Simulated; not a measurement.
Consider a 16-atom supercell of Si in the diamond structure (space group Fd-3m, No. 227) at its relaxed geometry.

```
CELL_PARAMETERS angstrom
      0.00000     5.44406     5.44406
      5.44406     0.00000     5.44406
      5.44406     5.44406     0.00000
ATOMIC_POSITIONS crystal
  Si 0.25000 0.25000 0.25000
  Si 0.25000 0.25000 0.75000
  Si 0.25000 0.75000 0.25000
  Si 0.25000 0.75000 0.75000
  Si 0.75000 0.25000 0.25000
  Si 0.75000 0.25000 0.75000
  Si 0.75000 0.75000 0.25000
  Si 0.75000 0.75000 0.75000
  Si 0.37500 0.37500 0.37500
  Si 0.37500 0.37500 0.87500
  Si 0.37500 0.87500 0.37500
  Si 0.37500 0.87500 0.87500
  Si 0.87500 0.37500 0.37500
  Si 0.87500 0.37500 0.87500
  Si 0.87500 0.87500 0.37500
  Si 0.87500 0.87500 0.87500
```

Level of theory: Kohn–Sham DFT with the r2SCAN functional, run with PAW and 500 eV plane waves, no spin-orbit coupling, earlier PAW set.

Base values:

- Pressure: 0.0 GPa
- Mean distance from the defect site to its nearest host atoms: 4.45 bohr

Now apply this change: a neutral Ge on a Si site, atoms relaxed at fixed cell, starting from a slightly rattled geometry.

Problem. What happens to the pressure?

Solution. The pressure goes from zero to 0.6 GPa.

Problem. Predict the new mean distance from the defect site to its nearest host atoms.

Solution. The mean distance from the defect site to its nearest host atoms increases by 0.05 bohr to 4.50 bohr.

The cell is small, so the values are those of an ordered compound at a high defect concentration; dilute-limit values will differ. Seeded moments were not kept for Ge on a Si site. The defect cell is spin-polarised and ends with 0.0 μB.
